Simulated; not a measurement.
Total g(r) from a molecular-dynamics run [in the run: Γ point only, which a denser mesh shifts by -0.2 GPa in pressure and 0.01 eV/Å in forces]. Level of theory: PBE (plane waves, PAW). Only every third point of the curve is listed, so the tops of sharp peaks can fall between rows: the first peak reaches 8.85 at 1.54 Å.

```
r (Å) | g(r)
     1.02 |  0.00
     1.14 |  0.00
     1.26 |  0.00
     1.38 |  0.00
     1.50 | ##################### 3.70
     1.62 | ##### 0.90
     1.74 |  0.00
     1.86 |  0.00
     1.98 |  0.00
     2.10 |  0.00
     2.22 |  0.00
     2.34 |  0.00
     2.46 | ############ 2.19
     2.58 | ################## 3.24
     2.70 |  0.00
     2.82 |  0.01
     2.94 | ############################## 5.29
     3.06 | ## 0.33
     3.18 |  0.00
     3.30 |  0.00
     3.42 |  0.00
     3.54 | ######### 1.56
     3.66 | # 0.21
     3.78 |  0.09
     3.90 | ################### 3.38
     4.02 |  0.03
     4.14 |  0.00
     4.26 | # 0.15
     4.38 | ############################## 5.29
     4.50 |  0.08
     4.62 | ################ 2.86
     4.74 | # 0.19
     4.86 |  0.00
     4.98 | ### 0.49
     5.10 | ###### 1.02
     5.22 | ####### 1.25
```

Q: Which system gave this curve?
(A) C (diamond structure; diamond), crystal, 294 K, 2.2 GPa
(B) Ti (hcp), crystal, 973 K
(C) LiCl (rock salt), crystal, 664 K
(D) Pd (fcc), crystal, 905 K

A: A, C (diamond structure; diamond), crystal, 294 K, 2.2 GPa
